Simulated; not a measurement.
# Surface energy of the TiN(111) slab, the mean of its two faces, with the listed reservoirs for the atoms in excess: levels of theory

Subject: the surface energy of the TiN(111) slab, the mean of its two faces, with the listed reservoirs for the atoms in excess. Reaction: Ti (hcp) + 4 TiN (rock salt) → cell A.

A: a slab of TiN (rock salt, Fm-3m) cut along (111), 9 atoms, hexagonal cell of 3.00 Å (7.8 Å²), symmetry P-3m1, 9.6 Å thick under 16 Å of vacuum, in-plane vectors held at the crystal's; planes from bottom to top: Ti | N | Ti | N | Ti | N | Ti | N | Ti; all atoms within 0.5 Å of the crystal's sites, so no reconstruction; partly filled levels (a metallic host or states in the gap) with PBE; spin state with PBE: parallel moments, net moment 1.0 μB a cell.

Method: PAW, neutral cells at 0 K with nuclei at rest, on structures from PBE. The program runs with its default PAW set. Other levels take these structures. The lattices are those relaxed with PBE, so at other levels the solids can be strained, which adds to the spread. A dispersion term (D3(BJ), or D4 for r2SCAN) was computed beside these levels and is taken off wherever the name lacks it. Spin states are those reached from the starting moments, not proven ground states. The state moves with the level: A has a net moment of 0.8 μB with LDA and 1.0 μB with PBE. The state moves with the level: A has a net moment of 1.5 μB with r2SCAN+D4 and 1.0 μB with PBE.

| Level | value (J/m²) |
|---|---|
| PBE | 1.71 |
| PBE+D3(BJ) | … |
| LDA | … |
| PBEsol | 1.82 |
| RPBE | 1.59 |
| r2SCAN+D4 | 2.06 |

Q: What belongs in the gaps?

A: 
- PBE+D3(BJ), value (J/m²): 2.46
- LDA, value (J/m²): 1.89

The levels span 0.87 J/m², from RPBE (1.59) to PBE+D3(BJ) (2.46).

Rough cost of one single point on cell A, against PBEsol's on the same shared machine and with each level's own mesh and cutoff: r2SCAN about 10 times.
